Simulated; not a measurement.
Worked sum: energy change on adding O to slab B from O2 (gas)

This concerns the energy change on adding O to slab B from O2 (gas). Reaction: cell B + 1/2 O2 (gas) → cell A. The sign is products less reactants.

A: a slab of ScC (rock salt, Fm-3m) cut along (100), 9 atoms, oblique cell of 3.31 × 4.68 Å (11.0 Å²), symmetry Pm within 0.02 Å, 8.0 Å thick under 17 Å of vacuum, in-plane vectors held at the crystal's; planes from bottom to top: ScC × 4 | O, its two faces unlike (dipole correction applied); added, foreign or displaced atoms, above the top plane: O bound to 1 C at 1.33 Å; the host is a cell from a database of computed structures that this text hasn't matched to a measured one; against B it holds O more, on a cell with two atoms a plane. Spin state of A with PBE: no moments.

B: a slab of ScC (rock salt, Fm-3m) cut along (100), 8 atoms, oblique cell of 3.31 × 4.68 Å (11.0 Å²), symmetry P4/nmm within 0.02 Å, 7.0 Å thick under 16 Å of vacuum, in-plane vectors held at the crystal's; planes from bottom to top: ScC × 4; all atoms within 0.5 Å of the crystal's sites, in a cell too small to show a reconstruction; the host is a cell from a database of computed structures that this text hasn't matched to a measured one; spin state with PBE: run without spin.

Setting: static, neutral cells (PAW) whose structures rest at the PBE level. The program runs with its default PAW set. A dispersion term (D3(BJ), or D4 for r2SCAN) was computed beside these levels and is taken off wherever the name lacks it.

Total energies of the cells in eV, at zero smearing width. They compare only within one column; the weights balance every element.

```csv
cell,atoms,weight,PBE
A: ScC(100) slab with O,9,+1,-10115.03432
B: ScC(100) slab,8,−1,-9546.39690
O2 (gas),2,−1/2,-1129.93688
```

PBE: (-10115.03432) − (-9546.39690) − 1/2 × (-1129.93688) = -3.669 eV.

What follows from the PBE value: Per mole of the reaction as written, -3.669 eV × 96.485 = -354.0 kJ.
